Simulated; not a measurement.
## Carrier properties of C (R-3m)

Consider the following.

```
CELL_PARAMETERS angstrom
     -0.02466     1.78560     1.78560
      1.78560    -0.02466     1.78560
      1.78560     1.78560    -0.02466
ATOMIC_POSITIONS crystal
  C  0.99985 0.99985 0.99985
  C  0.25015 0.25015 0.25015
```

Calculation: r2SCAN, rigid bands (plane waves, PAW, scalar-relativistic). Condition of this run: biaxial stress in (111) of -22 GPa (compression positive) (the target of the relaxation). Cell: cell and atoms relaxed with PBEsol, then loaded as said.

```
Item                                                                                                                                                           Result
---------------------------------------------------------------------------------------------------------------------------------------  ----------------------------
band gap                                                                                                                                                      4.25 eV
electron conductivity mass (300 K, dilute)                                                                                                                    0.39 mₑ
hole conductivity mass (300 K, dilute)                                                                                                                        0.45 mₑ
effective density of states N_c (300 K)                                                                                                                   5.4e19 cm⁻³
effective density of states N_v (300 K)                                                                                                                   1.9e19 cm⁻³
density-of-states mass, electrons                                                                                                                             1.67 mₑ
density-of-states mass, holes                                                                                                                                 0.84 mₑ
Seebeck coefficient, n-type 1e19 cm⁻³, 300 K                                                                                                                -362 μV/K
best n-type power factor at 300 K for τ = 10 fs (best axis; densities from 1e16 to 1e21 cm⁻³ tried, whether or not they can be reached)    23 μW/(cm·K²) at 3e20 cm⁻³
Seebeck coefficient, p-type 1e19 cm⁻³, 300 K                                                                                                                 323 μV/K
best p-type power factor at 300 K for τ = 10 fs (best axis; densities from 1e16 to 1e21 cm⁻³ tried, whether or not they can be reached)  13.0 μW/(cm·K²) at 1e20 cm⁻³
```

Rigid bands; masses and Seebeck coefficients take one relaxation time τ for all states and one kind of carrier; polarons and phonon drag are left out. Spin-orbit coupling is left out. Geometry: cell and atoms relaxed with PBEsol.
